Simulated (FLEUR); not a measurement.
A self-consistent single point of MgAl (P-6m2, 2 atoms in the cell) with FLEUR.

Method: LDA (Perdew-Zunger), all-electron FLAPW (FLEUR), scalar-relativistic valence.

The change in words: lattice scaled by 0.98. Reference geometry:
```
CELL_PARAMETERS angstrom
      2.99384     0.00000     0.00000
     -1.49692     2.59274     0.00000
      0.00000     0.00000     4.85148
ATOMIC_POSITIONS crystal
  Mg 0.00000 0.00000 0.50000
  Al 0.33333 0.66667 0.00000
```

Reference input (self-consistent single point, DFT, LDA (Perdew-Zunger), all-electron FLAPW (FLEUR), scalar-relativistic valence): Kmax = 3.8 1/bohr; GmaxXC = 15.2 1/bohr; xcFunctional = pz; jspins = 1; l_soc = F; mode = gauss; fermiSmearingEnergy = 0.00367493 Htr; mesh (inpgen div1-3) = 10 10 6; inpgen gamma flag = true; Gmax = 15.2 1/bohr; numbands = 0; maxIterBroyd = 99. This run's input differs from it in these lines:

```diff
@@ -3,5 +3,5 @@
 &input film=f /
-5.6575371210 0.0000001253 0.0000000000
--2.8287686690 4.8995708070 0.0000000000
-0.0000000000 0.0000000000 9.1679684991
+5.5443859933 0.0000005969 0.0000000000
+-2.7721935136 4.8015788201 0.0000000000
+0.0000000000 0.0000000000 8.9846083732
 1.0
@@ -44,5 +44,5 @@
          <bravaisMatrix>
-            <row-1>    5.6575371209999998     0.0000001253000000     0.0000000000000000</row-1>
-            <row-2>   -2.8287686690000000     4.8995708069999999     0.0000000000000000</row-2>
-            <row-3>    0.0000000000000000     0.0000000000000000     9.1679684991000006</row-3>
+            <row-1>    5.5443859932999997     0.0000005969000000     0.0000000000000000</row-1>
+            <row-2>   -2.7721935136000000     4.8015788200999996     0.0000000000000000</row-2>
+            <row-3>    0.0000000000000000     0.0000000000000000     8.9846083732000004</row-3>
          </bravaisMatrix>
```

Output (repeated stretches shortened):

```
 Iteration:     1   Distance:       3.61151021 me/bohr^3
 Iteration:     2   Distance:       3.37560671 me/bohr^3
 Iteration:     3   Distance:       1.77243238 me/bohr^3
 Iteration:     4   Distance:       1.54568880 me/bohr^3
 Iteration:     5   Distance:       0.41742258 me/bohr^3
   [... 5 lines left out ...]
 Iteration:    11   Distance:       0.00126927 me/bohr^3
 Iteration:    12   Distance:       0.00004106 me/bohr^3
 Iteration:    13   Distance:       0.00006075 me/bohr^3
 Iteration:    14   Distance:       0.00000546 me/bohr^3
 Run finished successfully
 Stop message:
   Structural relaxation: Done

[file out, last iteration]
             iter=     15
[...]
          total density-effective poten   -6.7556044276E+02
          total charge density-energy d   -3.3321522848E+01
 Updated energy parameters for spin:           1
[...]
 fermi energy and band-weighting factors:
    0.616597    0.645890    0.645890

[...]
FERMIE:
          first approx. to ef    (T=0)  :   0.219497 htr   (energy of the highest occ. eigenvalue)
          number of occ. states  (T=0)  :        366
          first approx. to seigv (T=0)  : -12.696150 htr
          sum of weights of occ. states :   6.505000
          sum of semicore charge        :   0.000000 e
          fermi energy=   0.21968 har   work function=  -5.97791 ev
          number of valence electrons=  13.00000
   [... lines left out ...]
          total moment                 =     0.00000
 Direct bandgap for spin            1 :    3.7792068045019778E-002  Htr
 ---->    free energy=                      -441.4329092318 htr
   [... lines left out ...]
      extrapolation for T->0
 ---->    total electron energy=            -441.4329092318 htr
 ***** TOTAL FORCES ON ATOMS *****
 TOTAL FORCE FOR ATOM TYPE=  1  X=  0.000   Y=  0.000   Z=  4.492
                       FX_TOT= 0.000000 FY_TOT= 0.000000 FZ_TOT= 0.000000
 TOTAL FORCE FOR ATOM TYPE=  2  X=  2.772   Y= -1.601   Z=  0.000
                       FX_TOT= 0.000000 FY_TOT= 0.000000 FZ_TOT= 0.000000
 Structural relaxation: Done
```

The run converged in 14 iterations. FLEUR gives forces in its relaxation mode, with a further iteration, so its stop message speaks of a relaxation. Against the reference run the total energy goes up by 6.0 meV/atom.

The starting cell comes from a database of computed structures (which also holds hypothetical and non-ambient phases and stackings), without a prior relaxation at this level. For this run, on top of that: lattice scaled by 0.98. Values depend on the basis (sphere radii, cutoffs, local orbitals) and the k-mesh, which need not be converged. For a metal, an energy change of a few meV/atom can be of the size of the mesh error, so its sign is not certain here. The log's line on a gap gives a spacing of levels on this mesh, which the program prints for metals too.
